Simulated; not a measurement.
# TaN, element substitutions

Start from TaN (space group P6/mmm, No. 191; a = 5.2017 Å, c = 2.9061 Å).

Each row replaces one element on all its sites; cell and atoms are relaxed.

All numbers come from PBEsol, no SOC.

| case | density | shortest interatomic distance |
|---|---|---|
| base | 14.26 g/cm³ | 2.090 Å |
| N → Sb | 10.98 g/cm³ | 2.795 Å |
| N → O | 14.50 g/cm³ | 2.169 Å |
| Ta → Lu | 11.14 g/cm³ | 2.258 Å |

Stability against distortions was not tested. As relaxed here, TaSb, TaO and LuN are hypothetical phases, not in the database extracts checked. The final runs are not spin-polarised. An odd electron count without spin: TaO. TaSb and TaO changed shape or symmetry markedly on relaxing and may have left the parent's structure type. TaSb has a high density of states at the Fermi level and may be magnetic at this level. This is not the structure that TaN has at room temperature and ambient pressure.
